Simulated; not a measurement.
PBE-D3(BJ) against r2SCAN+rVV10: MoSe2, holes 3.0×10^21 cm⁻³

Start from MoSe2 (space group P6_3/mmc, No. 194; a = 3.277 Å, c = 12.731 Å; layered, stacked along the Cartesian z axis).

(Cell as relaxed with PBE-D3(BJ).)

Levels (PAW, earlier PAW set): PBE-D3(BJ) (420 eV, without spin-orbit coupling); r2SCAN+rVV10 (500 eV, scalar-relativistic without spin-orbit coupling).

Each level relaxes its own structure.

```json
[
 {"base": "volume per atom", "PBE-D3(BJ)": "19.73 Å³", "r2SCAN+rVV10": "20.64 Å³"},
 {"base": "lattice parameter a", "PBE-D3(BJ)": "3.277 Å", "r2SCAN+rVV10": "3.305 Å"},
 {"base": "band gap", "PBE-D3(BJ)": "0.74 eV", "r2SCAN+rVV10": "0.99 eV"}
]
```

Perturbation: holes 3.0×10^21 cm⁻³, on a uniform background at fixed cell.

```json
[
 {"quantity": "Fermi level relative to the doped band's edge (positive inside the band; to 0.05 eV)", "PBE-D3(BJ)": "+0.50 eV", "r2SCAN+rVV10": "+0.55 eV"},
 {"quantity": "gap between the host's bands", "PBE-D3(BJ)": "0.77 eV", "r2SCAN+rVV10": "1.01 eV"},
 {"quantity": "gap character", "PBE-D3(BJ)": "indirect, Γ → k = (0.188, 0.188, 0) in the run's primitive reciprocal basis", "r2SCAN+rVV10": "indirect, Γ → k = (0.188, 0.188, 0) in the run's primitive reciprocal basis"},
 {"quantity": "shift of the gap caused by the change", "PBE-D3(BJ)": "+0.03 eV", "r2SCAN+rVV10": "+0.02 eV"}
]
```

PBE-D3(BJ)'s Fermi level from band edge lies 0.05 eV below r2SCAN+rVV10's; PBE-D3(BJ)'s gap between the host's bands lies 0.24 eV below r2SCAN+rVV10's; the two agree on the gap character. Neither level is exact; r2SCAN+rVV10 is the comparison here, not a measurement.

Charged cell with a jellium background: band edges are those of the host's band count, energies are not comparable with the neutral cell, and many-body gap narrowing is missing. Stability against distortions was not tested.
